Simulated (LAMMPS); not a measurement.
An MD run on a free film of C (diamond structure), 20 Å thick, normal along [111] of the conventional cell, 2592 atoms, heated at 6.0e+12 K/s.

Method: classical MD, pair style tersoff, file SiCGe.tersoff (SiCGe.tersoff-Si(D)-C) (LAMMPS).

```
Property                                                Result
-------------------------------  -----------------------------
energy above the crystal at 0 K                  0.105 eV/atom
cost                             around 3.0 core-hours (rough)
```

Potential: file SiCGe.tersoff of the LAMMPS distribution; its header cites Tersoff, Phys Rev B, 39, 5566 (1989).

Caution: the film doesn't keep its starting structure on heating: from about 2280 K on, most atoms move by more than 2 Å. Caution: in nature this polymorph isn't the stable one over the whole range of temperature at this pressure. Caution: the potential energy dips on heating as the film rearranges, so no melting point is read from it.
